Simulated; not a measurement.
Time series of an NVE run of CoSi2 (fluorite type), cell Co32Si64, begun in the crystal structure [in the run: it stayed crystalline; density 4.71 g/cm³, volume +5 % from the start crystal's]. The numbers are results of PBE (plane waves, PAW), not measurements. Free energies are counted from the first row's. On the run's last frame a denser k-mesh moved the forces by 0.036 eV/Å rms, the static pressure by 0.02 GPa and the free energy by 3 meV/atom, which is about how far such values are converged.

```json
[
 {"t (fs)": "0.0", "F − F0 (eV)": "0.000", "E_kin (eV)": "18.491", "P (GPa)": "0.70"},
 {"t (fs)": "240.0", "F − F0 (eV)": "-0.976", "E_kin (eV)": "19.462", "P (GPa)": "0.57"},
 {"t (fs)": "480.0", "F − F0 (eV)": "1.501", "E_kin (eV)": "16.993", "P (GPa)": "1.02"},
 {"t (fs)": "720.0", "F − F0 (eV)": "-0.135", "E_kin (eV)": "18.622", "P (GPa)": "0.29"},
 {"t (fs)": "960.0", "F − F0 (eV)": "1.163", "E_kin (eV)": "17.330", "P (GPa)": "1.01"},
 {"t (fs)": "1200.0", "F − F0 (eV)": "-0.948", "E_kin (eV)": "19.435", "P (GPa)": "0.25"},
 {"t (fs)": "1440.0", "F − F0 (eV)": "-1.279", "E_kin (eV)": "19.765", "P (GPa)": "0.06"},
 {"t (fs)": "1680.0", "F − F0 (eV)": "0.738", "E_kin (eV)": "17.754", "P (GPa)": "0.72"},
 {"t (fs)": "1920.0", "F − F0 (eV)": "-1.664", "E_kin (eV)": "20.148", "P (GPa)": "-0.29"},
 {"t (fs)": "2160.0", "F − F0 (eV)": "-2.100", "E_kin (eV)": "20.591", "P (GPa)": "-0.29"},
 {"t (fs)": "2400.0", "F − F0 (eV)": "-0.451", "E_kin (eV)": "18.938", "P (GPa)": "-0.09"},
 {"t (fs)": "2640.0", "F − F0 (eV)": "0.399", "E_kin (eV)": "18.094", "P (GPa)": "0.56"},
 {"t (fs)": "2880.0", "F − F0 (eV)": "0.895", "E_kin (eV)": "17.597", "P (GPa)": "0.21"},
 {"t (fs)": "3120.0", "F − F0 (eV)": "-0.964", "E_kin (eV)": "19.455", "P (GPa)": "0.12"},
 {"t (fs)": "3360.0", "F − F0 (eV)": "0.010", "E_kin (eV)": "18.479", "P (GPa)": "0.51"},
 {"t (fs)": "3600.0", "F − F0 (eV)": "0.433", "E_kin (eV)": "18.053", "P (GPa)": "0.11"},
 {"t (fs)": "3840.0", "F − F0 (eV)": "-1.274", "E_kin (eV)": "19.762", "P (GPa)": "-0.17"},
 {"t (fs)": "4080.0", "F − F0 (eV)": "-0.379", "E_kin (eV)": "18.870", "P (GPa)": "0.19"},
 {"t (fs)": "4320.0", "F − F0 (eV)": "0.006", "E_kin (eV)": "18.483", "P (GPa)": "0.47"},
 {"t (fs)": "4560.0", "F − F0 (eV)": "-0.852", "E_kin (eV)": "19.340", "P (GPa)": "0.41"},
 {"t (fs)": "4800.0", "F − F0 (eV)": "-0.617", "E_kin (eV)": "19.105", "P (GPa)": "0.27"},
 {"t (fs)": "5040.0", "F − F0 (eV)": "-0.094", "E_kin (eV)": "18.588", "P (GPa)": "0.55"},
 {"t (fs)": "5280.0", "F − F0 (eV)": "0.430", "E_kin (eV)": "18.060", "P (GPa)": "0.19"},
 {"t (fs)": "5520.0", "F − F0 (eV)": "0.192", "E_kin (eV)": "18.296", "P (GPa)": "0.25"},
 {"t (fs)": "5760.0", "F − F0 (eV)": "-1.070", "E_kin (eV)": "19.555", "P (GPa)": "0.30"},
 {"t (fs)": "6000.0", "F − F0 (eV)": "-0.608", "E_kin (eV)": "19.093", "P (GPa)": "0.17"},
 {"t (fs)": "6240.0", "F − F0 (eV)": "-0.446", "E_kin (eV)": "18.938", "P (GPa)": "0.32"},
 {"t (fs)": "6480.0", "F − F0 (eV)": "0.413", "E_kin (eV)": "18.078", "P (GPa)": "0.64"},
 {"t (fs)": "6720.0", "F − F0 (eV)": "0.064", "E_kin (eV)": "18.421", "P (GPa)": "0.23"},
 {"t (fs)": "6960.0", "F − F0 (eV)": "-0.572", "E_kin (eV)": "19.059", "P (GPa)": "0.09"},
 {"t (fs)": "7200.0", "F − F0 (eV)": "0.076", "E_kin (eV)": "18.414", "P (GPa)": "0.55"},
 {"t (fs)": "7440.0", "F − F0 (eV)": "0.018", "E_kin (eV)": "18.470", "P (GPa)": "0.31"},
 {"t (fs)": "7680.0", "F − F0 (eV)": "1.285", "E_kin (eV)": "17.201", "P (GPa)": "0.90"},
 {"t (fs)": "7920.0", "F − F0 (eV)": "-0.659", "E_kin (eV)": "19.142", "P (GPa)": "0.42"},
 {"t (fs)": "8160.0", "F − F0 (eV)": "0.856", "E_kin (eV)": "17.634", "P (GPa)": "0.84"}
]
```

### Question
Estimate the mean temperature and pressure of the run and judge its energy conservation.

### Answer
With 3N − 3 = 285 degrees of freedom, T = 2⟨E_kin⟩/((3N − 3)k_B) = 1511 ± 1 K over all steps; mean pressure 0.39 ± 0.04 GPa; F + E_kin drifts by 0.00 meV/atom per ps, negligible against the kinetic energy.
